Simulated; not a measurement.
# The (111) surface of fcc Au, one added row of Au in 3 (bottom of the slab: a bare face, its two planes held)

All values below come from PBE (plane waves to 420 eV, PAW).

Set-up: 19 atoms, 14.3 Å thick at the start; mesh 15x5x1; 0.1 eV smearing; dipole correction on; 6 atoms held, the rest relaxed; symmetry of the start imposed; no spin, no spin-orbit, no U. The added row is a hypothetical model, not the stable form of Au(111), whose real reconstruction needs a much larger cell. The energy released is for the whole 19-atom cell.

```json
{
 "work_function_of_the_top_face": "4.96 eV",
 "energy_released_by_relaxation": "0.042 eV",
 "cost": "very roughly 30 core-minutes"
}
```
